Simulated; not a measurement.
ZnSiP2: pressure series

Start from ZnSiP₂ in the chalcopyrite structure (space group I-42d, No. 122; a = 5.3531 Å, c = 10.4452 Å).

Cell and atoms are relaxed at each pressure.

Calculations: PBEsol, no SOC.

```csv
variant,band gap,hole mass,density
base,1.16 eV,"0.16 mₑ along c, 0.37 mₑ across (at Γ)",3.45 g/cm³
pressure −2 GPa,1.21 eV,"0.16 mₑ along c, 0.38 mₑ across (at Γ)",3.37 g/cm³
pressure −1 GPa,1.19 eV,"0.16 mₑ along c, 0.37 mₑ across (at Γ)",3.41 g/cm³
pressure 0.9 GPa,1.14 eV,"0.17 mₑ along c, 0.36 mₑ across (at Γ)",3.48 g/cm³
pressure 2.1 GPa,1.11 eV,"0.17 mₑ along c, 0.36 mₑ across (at Γ)",3.52 g/cm³
pressure 4.5 GPa,1.05 eV,"0.18 mₑ along c, 0.35 mₑ across (at Γ)",3.60 g/cm³
pressure 9 GPa,0.96 eV,"0.19 mₑ along c, 0.33 mₑ across (at Γ)",3.74 g/cm³
pressure 15 GPa,0.84 eV,"0.21 mₑ along c, 0.31 mₑ across (at Γ)",3.90 g/cm³
pressure 22.5 GPa,0.71 eV,"0.22 mₑ along c, 0.29 mₑ across (at Γ)",4.08 g/cm³
pressure 30 GPa,0.59 eV,"0.23 mₑ along c, 0.28 mₑ across (at Γ)",4.24 g/cm³
```

Load acts through the strain it causes; cell and atoms are relaxed under it. Masses are band curvatures over ±0.01 Å⁻¹ around the edge. No phonon test of stability was made. No other phases were tried under pressure.
